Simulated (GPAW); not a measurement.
## Short convergence ladders for InP (F-43m, 2 atoms in the cell)

```
InP
1.0
    0.00000     2.92619     2.92619
    2.92619     0.00000     2.92619
    2.92619     2.92619     0.00000
In P
1 1
Cartesian
  0.00000   0.00000   0.00000
  1.46310   1.46310   1.46310
```

Base method: LDA (Perdew-Wang 92), GPAW PAW datasets LDA (gpaw-data 1.0.1) (plane waves; GPAW).

Base settings: mode = pw; ecut = 550 eV; xc = LDA; kpts = 6 6 6; mesh shift (steps) = 0 0 0; occupations.name = fermi-dirac; occupations.width = 0.02 eV; nbands = -8; convergence.forces = 0.001 eV/Å; convergence.bands = -6.

The count of work is k-points × plane waves × bands × iterations; it is no time. Core times come from one kind of shared machine, to one figure; runs under 30 s give none.

**The force threshold of a relaxation**

On InP (R3m, 2 atoms in the cell): one atom moved by 0.15 angstrom.

In this ladder: convergence.density = 1e-05 e/electron; optimizer = BFGS.

The mesh stays at the base's, so the ladder's end is converged at best in this setting alone.

Only quantities that move along the ladder and can be compared are tabulated.

| fmax | free energy less the last step's (meV/atom) | largest force left (eV/Å) | relaxation steps | core time / last (rough) |
|---|---|---|---|---|
| 0.2 eV/Å | 1.01 | 0.1849 | 2 | 0.5 |
| 0.05 eV/Å | 0.03 | 0.0295 | 3 | 0.8 |
| 0.02 eV/Å | 0.00 | 0.0011 | 4 | 0.9 |
| 0.005 eV/Å | 0.00 | 0.0011 | 4 | 1 |
| 0.001 eV/Å | 0.00 | 0.0005 | 5 | 1 |

Coarsest fmax that holds the largest force left within 0.005 eV/Å of the last step, with all finer ones: 0.02 eV/Å; the step before is off by 0.029 eV/Å.

Coarsest fmax that holds the free energy within 0.2 meV/atom of the last step, with all finer ones: 0.05 eV/Å; the step before is off by 1.0 meV/atom.

**The size of a vacancy's supercell**

On InP (F-43m, 4 atoms in the cell), and larger cells.

Steps: 2 x 1 x 1 supercell, one In atom taken out, nothing relaxed; 2 x 2 x 1 supercell, one In atom taken out, nothing relaxed; and so on, with the mesh thinned in proportion. All cells are neutral and run spin-paired, though those with the vacancy hold an odd number of electrons; a spin-polarised state, which may lie lower, was not tried.

Only quantities that move along the ladder and can be compared are tabulated.

```csv
atoms,energy of the cell with the vacancy less the whole one (holds the removed atom on the program's zero: only its change counts) (eV),count of work / last,core time / last (rough)
4,7.839,0.57,0.4
8,7.797,1.6,1
16,7.690,1.0,1
```

Smallest size that holds the energy of the cell with the vacancy less the whole one (holds the removed atom on the program's zero: only its change counts) within 0.1 eV: not settled: the last two steps still differ by 0.11 eV, over half the tolerance, so the ladder does not show it.

On the base run: the starting cell has typed, rounded lattice constants, without a prior relaxation at this level. Its lattice was rescaled by up to half a per cent.
